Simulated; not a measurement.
Take CuCl in the zinc blende structure (space group F-43m, No. 216; a = 5.4240 Å) as the base. Axes: x, y, z lie along the cube axes.

Method: PBE (plane waves to 420 eV, PAW, no SOC).

Base values:

```
Item                             Value
-----------------------------  -------
Shortest interatomic distance  2.349 Å
```

It is then changed as follows: a pure shear with ε_yz = ε_zy = -0.0274; the atoms relax in the strained cell.

Problem. What happens to the shortest interatomic distance?

Solution. The shortest interatomic distance shrinks by 0.013 Å, from 2.349 Å to 2.336 Å.

Problem. How does this affect the energy relative to the base?

Solution. The energy goes up by 3.0 meV/atom.

No phonon test of stability was made. No Hubbard U is applied. The final runs are not spin-polarised.

The program is an electronic-structure code.
